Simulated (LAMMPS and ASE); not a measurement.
Interatomic potentials scored against PBE on 5 thermal frames of Ag (fcc), 32 atoms, from DFT MD at 300 K and 4 GPa (started from the crystal; by its diffusion the run was solid).

Reference: DFT, PBE, plane waves, the unnamed code's default PAW set, run with the unnamed code on a 2x2x2 k-mesh shifted by half a step, whose own sampling error enters the misses (most for metals); rms force 0.36 eV/Å, static pressure 3.9 GPa, which carries the basis error of a finite cutoff. Potentials ran in LAMMPS and ASE. The MPtrj networks were trained on PBE and PBE+U, and their training set holds relaxations of crystals, many of these compositions among them. Potentials trained on another functional, or fitted to measurement, also carry the gap between that and the reference.

- EAM-type universal-3 set of Foiles, Baskes and Daw: classical MD, LAMMPS pair style eam, the elements' _u3.eam files (universal-3 set of Foiles, Baskes and Daw)
- SevenNet-0: SevenNet-0, trained on MPtrj
- CHGNet 0.3.0: CHGNet 0.3.0, trained on MPtrj (PBE and PBE+U)
- CHGNet r2SCAN: CHGNet transfer-learned on r2SCAN data
- SevenNet-l3i5: SevenNet-l3i5, trained on MPtrj
- MEAM library.meam-Ag: classical MD, LAMMPS pair style meam, file library.meam (library.meam-Ag)
- EMT: effective-medium theory as shipped with ASE
- fitted Lennard-Jones: Lennard-Jones 12-6 pair potential, with sigma and epsilon fitted to these very forces

```
potential                                           force RMSE (eV/Å)  RMSE over rms force  force correlation  relative energy RMSE (meV/atom)  static pressure miss (GPa)
--------------------------------------------------  -----------------  -------------------  -----------------  -------------------------------  --------------------------
EAM-type universal-3 set of Foiles, Baskes and Daw              0.045                 0.13               1.00                             0.66                        -5.2
SevenNet-0                                                      0.023                 0.07               1.00                            0.063                        -0.1
CHGNet 0.3.0                                                    0.035                 0.10               1.00                             0.39                        -0.6
CHGNet r2SCAN                                                    0.15                 0.42               0.99                              2.5                        -4.1
SevenNet-l3i5                                                   0.024                 0.07               1.00                             0.37                           ?
MEAM library.meam-Ag                                             0.28                 0.79                  ?                              5.1                        -6.9
EMT                                                             0.039                 0.11                  ?                             0.45                        -6.5
fitted Lennard-Jones                                            0.032                 0.09               1.00                             0.12                           ?
```

Complete the blanks.


- SevenNet-l3i5, static pressure miss (GPa): -0.1
- fitted Lennard-Jones, static pressure miss (GPa): +1.9
- MEAM library.meam-Ag, force correlation: 0.86
- EMT, force correlation: 1.00
